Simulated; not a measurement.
For HfB (Fm-3m, No. 225, 2 atoms in the cell; start COD 1511179), LDA (plane waves, PAW) gives:

* **lattice parameter a**: 4.748 Å
* **bulk modulus B0**: 189 GPa
* **cohesive energy**: 7.76 eV/atom

Task: What does PBE (plane waves, PAW) give for the same quantities?

Result: 
- lattice constant a: 4.834 Å (increases by 1.8 %)
- bulk modulus: 170 GPa (decreases by 10 %)
- cohesive energy: 6.75 eV/atom (falls by 1.01 eV/atom)

Changes are worked out from the printed values.

Unless a cell is named, each level is at its own relaxed cell (LDA 13.38, PBE 14.12 Å³/atom).

Levels without +SOC leave out spin–orbit coupling, which shifts energies and cells of such heavy elements.

Caveats: the bulk modulus is −V dP/dV from two relaxed cells at ±2 % in volume (LDA, PBE); the relaxation could not lower the start's symmetry, so the cell can be a saddle point above a distorted one (LDA, PBE). The program's density-functional and Hartree–Fock values are scalar-relativistic unless marked +SOC, with PAW data made under PBE.
